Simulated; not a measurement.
Consider a (001) superlattice of 2 double layers of GaSb and 10 of InAs (both in the zinc blende type), in-plane lattice that of GaSb; the cell holds Ga2Sb2In10As10; its two interfaces are unlike, and offsets are their mean.

The numbers are results of PBE (plane waves to 420 eV, PAW), not measurements. Scalar-relativistic, without spin–orbit coupling; with elements this heavy it can move edges by tenths of an eV. Its k-point mesh 7×7×1, Fermi–Dirac width 0.01 eV.

Problem. Predict its period and gap.

Solution. 
| Quantity | Value |
|---|---|
| period | 36.96 Å |
| in-plane lattice vector | 4.400 Å |
| strain of bulk InAs held on this lattice, in plane and along the normal | +0.57 %, then -0.71 % |
| PBE gap of the superlattice over the mesh and listed points off it | under 0.05 eV |
